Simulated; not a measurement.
Structure of amorphous Si51N74 on silicon (111) (periodic cell): Atoms 1 to 64 are the crystal's; the lateral cell is the crystal's, and c was relaxed.

```
N74Si115
1.0
    7.73575     0.00000     0.00000
    0.00000    13.39871     0.00000
    0.00000     0.00000    26.67008
Si N
115 74
Cartesian
  1.52972   1.28255  26.45982
  7.42795   4.21912   0.73900
  1.64527   8.06914   0.33115
  0.14194  11.57553   0.40586
  5.72927   0.29666  26.54565
  3.45841   4.75978   0.58044
  6.03670   8.02808   0.13588
  3.59222  11.23028  25.95142
  7.66795   0.29660   1.20119
  1.73750   3.25861   1.08122
  7.63468   6.60945   1.14557
  2.01584  10.27383   0.92629
  3.40461   0.44102   0.89222
  5.16379   3.19555   0.44795
  3.83636   7.26392   0.64557
  6.15537  10.13341   1.03594
  7.62298  13.36160   3.50769
  1.85133   3.25984   3.45139
  7.62422   6.67647   3.50361
  2.05857  10.03329   3.34167
  3.72941  13.39829   3.24958
  5.89619   3.34661   3.53699
  3.78936   6.38678   3.54176
  5.83730   9.98414   3.34390
  0.00078   2.12946   4.41301
  1.75503   5.46590   4.31912
  0.08821   8.93270   4.14562
  1.88369  12.25546   4.18051
  3.83944   2.18003   4.12158
  5.77086   5.50300   4.44412
  3.93863   8.73008   4.09713
  5.65824  12.21578   4.07594
  7.72741   2.05650   6.78013
  1.73760   5.45901   6.67013
  0.10590   8.80151   6.52762
  1.90875  12.13035   6.55302
  3.74776   2.05293   6.48001
  5.69748   5.38567   6.77845
  4.00834   8.67607   6.54808
  5.75439  12.09063   6.41963
  1.90521   0.87274   7.59017
  7.60081   4.27891   7.58860
  2.02066   7.69112   7.39661
  7.70655  11.02750   7.32076
  5.69729   0.91220   7.17061
  3.65307   4.26192   7.26993
  5.99997   7.60690   7.47061
  3.85950  10.94270   7.20061
  1.69335   0.65508  10.07338
  7.46723   4.12715   9.95008
  1.74185   7.72915   9.75316
  7.73570  11.09540   9.70473
  5.09454   0.88080   9.38630
  3.34780   3.81810   9.51985
  6.90289   7.70135   9.72238
  4.08350  11.03368   9.51861
  7.37925  13.14853  10.80867
  1.53770   2.89235  10.71484
  7.15959   5.96519  11.30418
  2.06456  10.03470  10.52390
  3.50547  13.22736  11.41072
  5.85773   2.76807  10.88725
  3.37211   5.99707  10.62766
  5.97184   9.75320  10.36953
  0.95235   1.86512  19.79099
  6.08345   5.13381  20.78507
  4.07169  10.28721  12.63799
  1.95663   3.67536  18.50940
  2.14814  12.91899  18.00034
  1.76737   4.72559  13.06203
  6.82040  11.45486  19.78509
  2.19109  11.65875  13.22232
  7.23995  12.81832  13.13957
  2.81927   1.53977  15.99514
  4.50703   5.42465  18.19340
  1.57156   9.85090  17.82713
  7.55516   5.62183  23.04808
  1.93881   1.40561  13.27723
  6.74761   4.08603  18.22998
  3.19920  12.33473  23.18327
  0.73418  11.62167  24.79460
  7.72531   8.32537  18.69333
  6.69626   3.52671  24.31395
  0.69098  11.03651  15.59777
  5.10313  12.96315  17.03396
  7.08287   6.65588  13.73342
  2.67462   6.65538  24.68047
  3.65807   7.40315  21.71213
  3.52916   3.86730  15.36445
  6.11615   4.68645  15.60454
  5.92284   1.96867  21.65643
  6.02859  11.10934  23.84530
  6.27562   9.80724  13.74637
  6.91740   7.92238  16.02400
  6.06751   0.40464  24.19262
  3.66106  10.34028  15.64511
  4.90618   1.81584  13.44736
  5.05867   8.83002  24.19239
  2.17789  11.41880  20.47678
  4.58711  10.24590  21.50936
  1.01196   3.98420  16.05089
  6.07698  10.02947  17.24553
  4.78778   4.87319  12.90904
  0.11535   8.45186  24.30378
  0.46887  13.24190  22.01696
  4.62740  12.98833  20.05606
  2.21764   3.58644  23.74500
  4.48538   5.66412  23.31166
  0.45819   7.29442  21.10016
  3.78966   4.10698  20.91041
  7.27230   1.56287  15.19808
  6.98833   0.97067  18.12726
  2.77303   1.47936  21.34772
  3.87146   7.92888  17.51285
  2.99115   8.53039  19.66910
  0.63153   4.55274  17.67178
  1.35571   1.39921  15.03023
  2.45238  11.77167  24.65448
  3.97825   7.49346  23.53288
  0.49204  11.91198  20.75565
  3.32686   4.51129  19.23187
  6.31660   7.98295  25.04184
  7.61198   5.59179  21.29354
  2.26456  11.14126  14.89111
  6.94691   2.50272  18.86734
  1.25739  13.13481  13.07056
  2.16180   0.19533  22.43283
  2.27983  10.06695  12.30280
  6.98477   8.30414  14.24488
  6.51710   3.51071  26.02007
  7.02954   6.15319  15.43687
  6.28425   1.09062  10.64785
  1.51104   7.82928  25.19492
  4.72078   4.84267  14.64275
  7.57736   9.68619  16.33607
  5.98542   5.06749  23.71560
  4.44180  12.75264   9.97976
  6.73190  10.01038  18.85816
  3.22499   5.28368  12.29754
  7.48034   1.23473  21.19709
  6.18928   3.56861   1.82372
  4.92436  12.58555  23.55614
  7.24840   3.31640  15.43384
  4.34034   8.68610  20.79486
  0.59514   5.95879  12.70915
  6.07464   2.03218  23.47478
  5.38518  11.55381  20.70485
  0.93160   0.68342  18.40712
  3.53352   6.07545  26.02690
  2.82599   5.29959  23.59948
  1.28343  11.55090  17.29111
  7.70002  10.19871  24.18069
  5.38786   8.46384  16.82196
  0.50662   4.17234  23.75506
  5.88644  13.03963  18.73907
  4.65135   1.59024   0.37280
  4.93060  11.26058  16.69414
  3.02224  12.62502  19.48647
  5.88972   6.11661  12.55019
  1.50077   2.99093  12.52889
  4.37361  12.54769   0.06800
  2.31913  10.07703  19.44419
  2.79928   3.16256  21.94629
  2.52826   3.14623  16.80627
  6.43149   0.90886  13.80632
  4.01854   2.24879  14.93944
  7.44308  12.67994  23.60177
  5.99135   5.43202  19.13610
  5.36712   4.30600  17.09836
  3.82421   5.99454   1.83540
  3.56597   1.09958  12.64987
  4.47884   5.80030  21.51182
  0.19319   7.37604  22.90789
  4.49228   2.51422   9.83520
  5.46984   3.55980  21.12627
  5.66061   9.84321  12.09523
  2.18245   7.42089  20.83969
  4.58406   9.90169  14.27778
  2.03067   4.58053  14.79795
  7.29174  11.30409  14.16512
  5.55248   9.78022  22.81317
  6.43699   0.66980  16.51064
  3.44014   0.24207  16.96349
  5.38763   3.23923  12.52196
  3.80453  12.00592  12.60091
  3.09128  11.08679  21.92090
  4.51617   1.01426  21.04561
  2.86452   9.18345  16.74135
  4.79996  10.26837  25.14166
```

Level of theory: PBE, scalar-relativistic without spin-orbit coupling (plane waves to 420 eV, PAW).

The film was packed at random, melted and quenched on the CHGNet potential while the crystal's atoms were held, annealed with the faces free, and all was then relaxed with DFT. N atoms were pushed apart under 1.9 Å during the dynamics, to hinder bonds among them. The hot cell started wider than the set density and was brought back towards it in steps. It is the lowest in DFT energy of 8 quenches. It is a model cell: composition and starting density were chosen by hand. No dispersion term was used.

Bonds are counted up to Si-Si 2.60 Å, Si-N 2.26 Å, N-N 1.70 Å. Two cations that share two anions don't count as bonded, nor two that share one unless they lie closer than Si-Si 2.38 Å.

Problem. Which bonds join crystal and film, and how many per nm² of interface (two interfaces a cell)?

Solution. Si-N: 38 (18.3 per nm²), Si-Si: 3 (1.4 per nm²).

Problem. Give the coordination and bond lengths of the film's atoms.

Solution. 
| Quantity | Result |
|---|---|
| Mean coordination of Si by anions | 3.71 (1 with 1, 1 with 2, 11 with 3, 37 with 4, 1 with 5); 11 close contacts or bonds to cations besides |
| Mean coordination of N | 3.07 (69 with 3, 5 with 4) |
| Mean Si-N bond | 1.788 Å (spread 0.071 Å) |
| Mean Si-Si bond | 2.396 Å (spread 0.031 Å) |
| Bond angle at Si | mean 108.6°, spread 14.7° |
| Bond angle at N | mean 116.0°, spread 16.9° |
